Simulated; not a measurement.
## What Sn → Ti does to Mg2Sn

The parent structure is Mg$_{2}$Sn (space group Fm-3m, No. 225; a = 6.746 Å).

Modification: every Sn is replaced by Ti, then cell and atoms are relaxed.

The values are results of PBEsol (PAW; 420 eV plane waves; spin-orbit coupling left out), not measurements. k-mesh 12×12×12 (Γ-centred); smearing 0.05 eV (Fermi–Dirac).

```csv
quantity,base,changed,shift
volume per atom,25.58 Å³,24.72 Å³,-0.86 Å³
density,3.62 g/cm³,2.16 g/cm³,-1.46 g/cm³
space group,Fm-3m (No. 225),Fm-3m (No. 225),–
shortest interatomic distance,2.921 Å,2.888 Å,-0.033 Å
band gap,zero,zero,–
```

Final structure:

```
CELL_PARAMETERS angstrom
      0.00000     3.33481     3.33481
      3.33481     0.00000     3.33481
      3.33481     3.33481     0.00000
ATOMIC_POSITIONS crystal
  Ti 0.00000 0.00000 0.00000
  Mg 0.25000 0.25000 0.25000
  Mg 0.75000 0.75000 0.75000
```

Cost of the whole job for the changed cell (relaxation, final SCF and bands): around 16 core-seconds (rough).

Stability against distortions was not tested. As relaxed here, Mg2Ti is a hypothetical phase, not in the database extracts checked. All final runs are without spin polarisation. Mg2Ti has a high density of states at the Fermi level and may be magnetic at this level.
